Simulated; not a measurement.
The starting structures come from a database of crystals and need not be the phases stable at ambient conditions.

By PBEsol, the system below comes out a metal.

Number of open channels of spin up (imposed ferromagnetic order) at the Fermi level over the two-dimensional zone of Sr₂RuO₄ (I4/mmm, not sure to be the ambient phase, 7 atoms a cell, 13.8 Å³ an atom, -5 GPa at this level), current along the normal of (100), in fractions of the in-plane reciprocal vectors; no spin-orbit coupling.

Computed with PBEsol (plane waves, PAW).

```
|555995555000000055559955|
|555995555000000055559955|
|555995555000000055559955|
|555995555000000055559955|
|555995555000000055559955|
|555995555000000055559955|
|555995555000000055559955|
|555995555000000055559955|
```
Scale: ten equal steps from 2 (start of '0') to 6 (end of '9'), in the order '0123456789'; x runs from -0.500 to 0.458, y from -0.500 (bottom) to 0.375 (top).

### Question
The cell's area is 49.47 Å². Estimate the mean number of channels and the conductance per area of one spin.

### Answer
Mean 3.75 channels, 0 % of the zone closed; G/A = 3.874 × 10⁻⁵ S × 3.75 / 49.47 Å² = 0.29 × 10¹⁵ S/m².
